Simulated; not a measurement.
System: Ca(OH)₂ (P-3m1, No. 164). Method: r²SCAN (plane waves, PAW).

Settings: plane-wave cutoff 560 eV, 12×12×8 k mesh (along the axes of the cell as run), Fermi–Dirac smearing 0.01 eV, scalar-relativistic PAW data made under PBE.

Shape and atoms are relaxed at each volume.

The direct gap at Γ against volume; x = 100 ln(V/10.762 Å³). One gap is withheld.

```csv
V (Å³/atom),x,gap (eV)
10.331,-4.09,?
10.546,-2.03,4.988
10.762,0.00,4.905
10.977,1.98,4.825
11.192,3.92,4.749
```

### Question
Fit a straight line to the rows shown, give the volume deformation potential and predict the withheld gap.

### Answer
Means of the 4 rows: x̄ = 0.968, ȳ = 4.8667 eV. Σ(x − x̄)(y − ȳ) = -0.7904 and Σ(x − x̄)² = 19.663, so the slope is -0.0402 eV per unit of x, and dE_g/d ln V = -4.0 eV. At x = -4.09: 4.8667 + (-0.0402) × (-4.09 − (0.968)) = 5.070 eV. The run gives 5.074 eV, 0.004 eV above the line.

Note: the relaxation could not lower the start's symmetry, so the cell can be a saddle point above a distorted one; the bulk modulus comes from volumes at which shape and atoms were relaxed.

The program is a first-principles code.
